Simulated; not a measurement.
**PbTiO3, pressure series**

The parent structure is PbTiO$_{3}$ (space group P4mm, No. 99; a = 3.842 Å, c = 4.487 Å).

Cell and atoms are relaxed at each pressure.

Calculations: r2SCAN, PAW, 500 eV (no spin-orbit coupling).

```json
[
 {"change": "base", "c/a ratio": "1.168", "band gap": "2.15 eV", "smallest direct gap": "3.16 eV", "gap character": "indirect, X → Z"},
 {"change": "pressure −2 GPa", "c/a ratio": "1.233", "band gap": "2.25 eV", "smallest direct gap": "3.35 eV", "gap character": "indirect, X → Z"},
 {"change": "pressure −1 GPa", "c/a ratio": "1.203", "band gap": "2.20 eV", "smallest direct gap": "3.33 eV", "gap character": "indirect, X → Z"},
 {"change": "pressure 3 GPa", "c/a ratio": "1.069", "band gap": "2.02 eV", "smallest direct gap": "2.48 eV", "gap character": "indirect, X → Z"},
 {"change": "pressure 7 GPa", "c/a ratio": "1.035", "band gap": "1.94 eV", "smallest direct gap": "2.18 eV", "gap character": "indirect, X → Z"},
 {"change": "pressure 15 GPa", "c/a ratio": "1.014", "band gap": "1.84 eV", "smallest direct gap": "1.94 eV", "gap character": "indirect, X → Z"},
 {"change": "pressure 30 GPa", "c/a ratio": "1.002", "band gap": "1.70 eV", "smallest direct gap": "1.71 eV", "gap character": "indirect, X → Z"},
 {"change": "pressure 50 GPa", "c/a ratio": "–", "band gap": "1.53 eV", "smallest direct gap": "–", "gap character": "direct at Z"},
 {"change": "pressure 75 GPa", "c/a ratio": "1.002", "band gap": "1.32 eV", "smallest direct gap": "1.33 eV", "gap character": "indirect, X → Z"},
 {"change": "pressure 100 GPa", "c/a ratio": "1.008", "band gap": "1.11 eV", "smallest direct gap": "1.13 eV", "gap character": "indirect, X → Z"}
]
```

Spin-orbit coupling, missing from the scalar runs, can matter with Pb. Load acts through the strain it causes; cell and atoms are relaxed under it. Whether these cells are dynamically stable was not tested. Competing high-pressure phases were not computed. All final runs are without spin polarisation. Along this pressure series the structure jumps between pressure 30 GPa and pressure 50 GPa; cells beyond that are another form of it.
